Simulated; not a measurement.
Starting geometry of a relaxation of a model of amorphous hafnium silicate (Si24O50Hf), as a machine-learned potential (CHGNet) left it. It is a model cell: composition and starting density were chosen by hand, and all elements were melted together.

```
CELL_PARAMETERS angstrom
     10.40485     0.00000     0.00000
      0.00000    10.40485     0.00000
      0.00000     0.00000    10.40485
ATOMIC_POSITIONS crystal
  Si 0.63568 0.52992 0.75020
  Si 0.30946 0.81511 0.27014
  Si 0.80096 0.98641 0.59783
  Si 0.23096 0.56661 0.39306
  Si 0.25827 0.74669 0.99873
  Si 0.24177 0.10055 0.36115
  Si 0.87751 0.37186 0.46424
  Si 0.71431 0.97153 0.86260
  Si 0.46244 0.15213 0.86311
  Si 0.80378 0.17645 0.23586
  Si 0.57519 0.29811 0.09534
  Si 0.83524 0.88447 0.34447
  Si 0.57759 0.74020 0.32114
  Si 0.03238 0.17429 0.52086
  Si 0.92357 0.13799 0.97327
  Si 0.93276 0.60703 0.32018
  Si 0.89491 0.37645 0.78268
  Si 0.28948 0.35105 0.18060
  Si 0.20485 0.01667 0.88467
  Si 0.56522 0.71420 0.95691
  Si 0.27691 0.13881 0.64312
  Si 0.17864 0.46906 0.90378
  Si 0.36760 0.53599 0.66908
  Si 0.70840 0.56143 0.15784
  O  0.68675 0.65783 0.67317
  O  0.82147 0.95051 0.74941
  O  0.23707 0.22047 0.25740
  O  0.86288 0.88218 0.49900
  O  0.55894 0.58190 0.87724
  O  0.21980 0.38123 0.03606
  O  0.84466 0.03160 0.28674
  O  0.28373 0.47550 0.27619
  O  0.66452 0.42675 0.09430
  O  0.07753 0.56794 0.36001
  O  0.66041 0.18515 0.16669
  O  0.13754 0.21443 0.63294
  O  0.63403 0.83212 0.87369
  O  0.58990 0.06334 0.83548
  O  0.07125 0.08631 0.93844
  O  0.62432 0.59280 0.28764
  O  0.09697 0.07355 0.41869
  O  0.69111 0.84447 0.30206
  O  0.34042 0.08282 0.94066
  O  0.86400 0.55628 0.18526
  O  0.18434 0.61806 0.95234
  O  0.44261 0.32377 0.17041
  O  0.22306 0.76841 0.14897
  O  0.53174 0.74041 0.46793
  O  0.92891 0.76425 0.30261
  O  0.91060 0.20365 0.11820
  O  0.27208 0.71886 0.38756
  O  0.28888 0.96782 0.29505
  O  0.66995 0.68719 0.06978
  O  0.64456 0.96664 0.58574
  O  0.85334 0.52386 0.43124
  O  0.28275 0.46439 0.78426
  O  0.89381 0.11466 0.57176
  O  0.03242 0.43796 0.84192
  O  0.39819 0.19846 0.72568
  O  0.28449 0.51473 0.53302
  O  0.22748 0.01354 0.72760
  O  0.76061 0.45528 0.81119
  O  0.52663 0.26607 0.94896
  O  0.80995 0.02310 0.97719
  O  0.79357 0.28142 0.35809
  O  0.88355 0.23818 0.85798
  O  0.45999 0.79294 0.23355
  O  0.19642 0.86694 0.92245
  O  0.51458 0.46548 0.66716
  O  0.32856 0.12198 0.49423
  O  0.41593 0.75063 0.98383
  O  0.01830 0.30788 0.43771
  O  0.39741 0.69044 0.69110
  O  0.87807 0.36445 0.62473
  Hf 0.55894 0.79178 0.63995
```

The numbers are results of PBE, scalar-relativistic without spin-orbit coupling (plane waves to 420 eV, PAW), not measurements. Sampling: the zone centre alone; Fermi-Dirac width 0.02 eV; no spin polarisation. The cell may change its shape at fixed volume.

Bonds are counted up to Si-Si 2.60 Å, Si-O 1.90 Å, Si-Hf 2.89 Å, O-O 1.58 Å, O-Hf 2.65 Å, Hf-Hf 3.34 Å. Two cations that share two anions don't count as bonded, nor two that share one unless they lie closer than Si-Si 2.38 Å, Si-Hf 2.81 Å, Hf-Hf 3.25 Å.

Problem. What does the relaxation do?

Solution. The energy falls by 14 meV/atom in 14 steps, and the largest force component goes from 0.29 to 0.013 eV/Å. The calculation finished and met its thresholds. Stress components of up to 2.3 GPa stay. Mean coordination at one set of cut-offs (metal atoms count anions alone where O, N, F or Cl are present): Si 4.00 to 4.00, O 2.02 to 2.02, Hf 5.00 to 5.00.

Problem. How do the atoms move (Å, apart from the cell's own change and a common shift)?

Solution. 
| atom | dx | dy | dz |
|---|---|---|---|
| O49 | 0.20 | 0.14 | 0.30 |
| O44 | -0.05 | 0.33 | 0.06 |
| O42 | 0.18 | -0.12 | -0.12 |
| O67 | 0.02 | 0.22 | -0.01 |
| O37 | -0.13 | 0.01 | -0.18 |
| O40 | -0.16 | 0.03 | -0.14 |
| O51 | 0.16 | -0.11 | -0.06 |
| O34 | 0.05 | -0.04 | -0.19 |
| O48 | 0.14 | -0.10 | -0.10 |
| O52 | -0.15 | -0.07 | 0.09 |
| O62 | -0.07 | -0.16 | -0.04 |
| O28 | -0.10 | 0.04 | 0.12 |
| O72 | 0.06 | 0.12 | 0.09 |
| O65 | 0.09 | 0.04 | -0.12 |
| Si16 | 0.05 | 0.14 | 0.05 |
| Si12 | 0.09 | 0.04 | 0.11 |
| O70 | 0.03 | -0.13 | 0.07 |
| O64 | 0.03 | -0.14 | 0.06 |
| Si24 | -0.06 | 0.13 | -0.02 |
| O45 | -0.14 | -0.04 | 0.04 |
| Hf75 | 0.05 | -0.07 | -0.12 |
| O71 | -0.07 | -0.11 | -0.06 |
| Si17 | -0.09 | -0.10 | -0.05 |
| O26 | -0.02 | 0.13 | 0.05 |
| O53 | -0.03 | 0.11 | -0.08 |
| O31 | 0.02 | 0.06 | 0.12 |
| O56 | -0.07 | 0.09 | 0.07 |
| Si20 | -0.07 | -0.02 | -0.11 |
| O66 | -0.06 | -0.11 | -0.02 |
| Si4 | 0.06 | -0.09 | -0.06 |
| O74 | -0.11 | -0.04 | -0.04 |
| O36 | 0.12 | 0.00 | -0.04 |
| O69 | -0.11 | -0.01 | 0.06 |
| O38 | 0.02 | 0.05 | 0.11 |
| O68 | -0.11 | -0.04 | -0.01 |
| O73 | -0.01 | -0.01 | -0.11 |
| O33 | 0.06 | 0.09 | 0.02 |
| O32 | 0.06 | -0.09 | 0.03 |
| O60 | -0.08 | -0.08 | 0.00 |
| O50 | 0.07 | -0.07 | -0.03 |
| O27 | 0.06 | -0.07 | 0.02 |
| O58 | -0.06 | -0.06 | -0.03 |
| Si6 | -0.02 | -0.07 | 0.05 |
| Si13 | 0.03 | 0.01 | -0.09 |
| O41 | -0.06 | 0.06 | 0.02 |
| O54 | -0.08 | 0.04 | -0.01 |
| Si5 | -0.08 | -0.03 | 0.00 |
| Si10 | 0.08 | 0.02 | -0.03 |
| Si15 | 0.02 | -0.08 | 0.02 |
| Si21 | 0.06 | -0.05 | 0.01 |
| Si1 | -0.04 | -0.02 | 0.06 |
| Si11 | 0.03 | 0.07 | 0.00 |
| Si23 | -0.07 | -0.01 | 0.01 |
| Si9 | 0.04 | 0.02 | 0.06 |
| Si3 | -0.04 | 0.06 | 0.02 |
| O59 | 0.06 | 0.02 | 0.03 |
| O25 | 0.02 | -0.02 | 0.06 |
| O35 | 0.03 | 0.03 | -0.05 |
| O55 | 0.06 | 0.03 | 0.00 |
| O46 | 0.05 | 0.04 | -0.01 |
| O63 | 0.01 | 0.06 | 0.02 |
| Si22 | -0.05 | 0.00 | 0.03 |
| Si14 | 0.04 | 0.04 | -0.02 |
| O61 | -0.03 | -0.02 | 0.05 |
| O57 | 0.01 | 0.04 | -0.03 |
| O43 | 0.03 | -0.03 | 0.03 |
| Si18 | 0.03 | -0.03 | 0.03 |
| O29 | 0.00 | -0.05 | 0.02 |
| Si7 | 0.03 | 0.03 | -0.02 |
| Si19 | -0.03 | -0.03 | 0.02 |
| O39 | 0.03 | -0.02 | 0.03 |
| O47 | 0.00 | -0.01 | -0.04 |
| O30 | -0.02 | -0.02 | 0.03 |
| Si8 | -0.02 | 0.00 | 0.00 |
| Si2 | 0.00 | 0.01 | -0.02 |
